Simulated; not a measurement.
H on the 1x1 (0001) surface of Ti2AlC (cut with top plane Al), one in a 2x2 cell, energies for each (32.6 Å²). Energies are against ½ H2(g), without zero-point or thermal terms; each row is named by its start.

Method: PBE (plane waves to 420 eV, PAW).

Question: Which site binds most strongly?
A. hollow Al-Al-Al over C at depth 3.4 Å
B. bridge Al-Al (span 3.1 Å)
C. top Al

Answer: C, top Al. Adsorption energies: top Al 0.06 eV; bridge Al-Al (span 3.1 Å) 0.27 eV; hollow Al-Al-Al over C at depth 3.4 Å 0.31 eV.
